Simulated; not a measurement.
**Zinc-blende KF (model structure): properties by level of theory**

| level (code) | equilibrium lattice constant a (Å) | enthalpy of formation (eV/atom) |
|---|---|---|
| PBEsol | 5.846 | -2.617 |
| rVV10 | 5.871 | -2.731 |
| HSE06 | 5.908 | -2.700 |

Caveats: enthalpies of formation are taken from bcc K and F₂ gas, and a second code gives them lower by about 0.08 eV per F atom. KF is an insulator, but the K reference is a metal, where hybrids are sensitive to the k mesh and can open a false gap; this touches the HSE06 enthalpy. The program's density-functional and Hartree–Fock values are scalar-relativistic unless marked +SOC, with PAW data made under PBE.

Computed values are for the static lattice.

A model structure was made by putting elements into a prototype or built by hand; it is no filed structure, need not be a known phase, and can be a saddle point held by its symmetry.

The program is an electronic-structure code.
